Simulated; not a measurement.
Ca, point defects

The reference is a 12-atom supercell of Ca in the fcc (Cu type) structure (space group Fm-3m, No. 225; a = 5.568 Å) at its relaxed geometry.

One neutral defect a cell, atoms relaxed at fixed cell.

Calculations: r2SCAN (plane waves to 500 eV, PAW, scalar-relativistic without spin-orbit coupling).

| change | largest displacement of a host atom from its site in the perfect cell | pressure |
|---|---|---|
| perfect supercell | – | 0.0 GPa |
| Li interstitial (started 2.78 Å from the nearest host atom) | 0.18 Å | 1.2 GPa |
| Sc on a Ca site | 0.09 Å | -0.9 GPa |
| H interstitial (started 2.78 Å from the nearest host atom) | 0.06 Å | -0.5 GPa |
| H interstitial (started 2.41 Å from the nearest host atom), symmetric start | 0.18 Å | 0.0 GPa |
| K on a Ca site | 0.06 Å | 0.6 GPa |

In so small a cell the defect repeats every few ångströms: this is an ordered compound, not a dilute defect. Defects with a symmetric start kept the site's symmetry and may sit on a saddle; the others started slightly shaken. All final runs are without spin polarisation.

The program is a first-principles code.
